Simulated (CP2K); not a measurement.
**Converging the k-point mesh: PbI2 (P3m1, 3 atoms in the cell)**

```
PbI2
1.0
    4.58280     0.00000     0.00000
   -2.29140     3.96882     0.00000
    0.00000     0.00000     7.01490
Pb I
1 2
Direct
  0.00000   0.00000   0.00713
  0.33333   0.66667   0.26800
  0.66667   0.33333   0.73200
```

Level of theory: PBE, GPW, DZVP-MOLOPT-SR-GTH basis, GTH-PBE potentials (GTH_POTENTIALS) (CP2K 2026.2).

Base settings: CUTOFF = 400 Ry; REL_CUTOFF = 50 Ry; SMEAR/METHOD = FERMI_DIRAC; ELECTRONIC_TEMPERATURE = 116.05 K; KPOINTS/SCHEME = MONKHORST-PACK 3 3 2; GAMMA_CENTERED = T; XC_FUNCTIONAL = PBE; Pb/BASIS_SET = DZVP-MOLOPT-SR-GTH; Pb/POTENTIAL = GTH-PBE-q4; I/BASIS_SET = DZVP-MOLOPT-SR-GTH.

Moved along: GAMMA_CENTERED.

The second cell is the first with its lattice scaled by 0.98.

Only quantities that move along the ladder and can be compared are tabulated.

The starting cell has typed, rounded lattice constants, without a prior relaxation at this level. Its lattice was rescaled by up to half a per cent. One atom was moved a little off its site on purpose. Spin-orbit coupling is off. Values carry the incompleteness of an atom-centred basis.

```csv
KPOINTS/SCHEME,free energy less the last step's (meV/atom),energy of the compressed cell less the first (meV/atom),pressure (GPa),largest difference of a force vector from the last step's (eV/Å),gap on the mesh (eV)
MONKHORST-PACK 2 2 1,76.61,42.35,1.70,0.302,2.889
MONKHORST-PACK 2 2 2,94.26,46.13,1.92,0.330,2.146
MONKHORST-PACK 3 3 2,5.40,31.92,1.10,0.051,2.195
MONKHORST-PACK 4 4 2,2.25,31.76,1.09,0.003,2.195
MONKHORST-PACK 4 4 3,1.41,31.46,1.07,0.007,2.417
MONKHORST-PACK 5 5 3,0.50,31.45,1.07,0.004,2.416
MONKHORST-PACK 6 6 4,0.12,31.38,1.07,0.001,2.196
MONKHORST-PACK 7 7 4,0.03,31.36,1.07,0.000,2.196
MONKHORST-PACK 8 8 5,0.01,31.35,1.07,0.000,2.280
MONKHORST-PACK 9 9 5,0.00,31.35,1.07,0.000,2.280
MONKHORST-PACK 10 10 6,0.00,31.35,1.07,0.000,2.196
MONKHORST-PACK 11 11 6,0.00,31.35,1.07,0.000,2.196
MONKHORST-PACK 12 12 7,0.00,31.35,1.07,0.000,2.239
MONKHORST-PACK 13 13 8,0.00,31.35,1.07,0.000,2.196
MONKHORST-PACK 15 15 9,0.00,31.35,1.07,0.000,2.222
MONKHORST-PACK 16 16 9,0.00,31.35,1.07,0.000,2.222
MONKHORST-PACK 18 18 10,0.00,31.35,1.07,0.000,2.196
```

Coarsest KPOINTS/SCHEME that holds the pressure within 0.5 GPa of the last step, with all finer ones: MONKHORST-PACK 3 3 2; the step before is off by 0.85 GPa.

Coarsest KPOINTS/SCHEME that holds the free energy within 1 meV/atom of the last step, with all finer ones: MONKHORST-PACK 5 5 3; the step before is off by 1.4 meV/atom.

Coarsest KPOINTS/SCHEME that holds the forces within 0.01 eV/Å of the last step, with all finer ones: MONKHORST-PACK 4 4 2; the step before is off by 0.051 eV/Å.

The energy difference between the two cells stays within 1 meV/atom of the last step's from MONKHORST-PACK 3 3 2 on, the total only from MONKHORST-PACK 5 5 3 on: much of the error is common to both cells and cancels.

The gap on the mesh jumps up and down from mesh to mesh; it is no smooth measure of convergence.
